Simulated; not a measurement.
Cubic (zinc-blende) BN under load (strained to space group R3m, not the layered rhombohedral phase), r2SCAN, rigid bands. Condition of this run: biaxial stress in (111) of 9 GPa (compression positive) (the target of the relaxation). Band gap 5.00 eV, N_c = 2.12e19 cm⁻³ and N_v = 5.47e19 cm⁻³ at 300 K, conductivity masses of 0.379 mₑ (electrons) and 0.674 mₑ (holes). Take k_BT = 0.02585 eV.

Problem. What thermal injection velocity √(2k_BT/πm) limits a ballistic channel?

Solution. 8.74e6 cm/s for electrons and 6.55e6 cm/s for holes, a ratio of √(m_h/m_e) = 1.33, for dilute carriers.

Problem. A film of it is 5 nm thick. Estimate the confinement energies in an infinite well.

Solution. ħ²π²/(2m t²) = 0.376 eV·nm²/(m/mₑ × t²) gives 39.7 meV for electrons and 22.3 meV for holes, so the gap would widen to about 5.06 eV. Finite barriers and nonparabolic bands lower this, and with several valleys or bands the heaviest mass along the normal sets the lowest level, not this average.

Problem. Find the intrinsic carrier density and the intrinsic Fermi level.

Solution. n_i = √(N_c N_v) exp(−E_g/2k_BT) = 3.41e19 × exp(−96.70) = 3.4e-23 cm⁻³. The level lies (k_BT/2) ln(N_v/N_c) = 12 meV from mid-gap (positive towards the conduction band). Each 0.1 eV added to the gap lowers n_i by a factor of 6.9.

Rigid bands with the computed gap; masses take one relaxation time for all states. Spin-orbit coupling is left out. Geometry: cell and atoms relaxed with PBEsol.
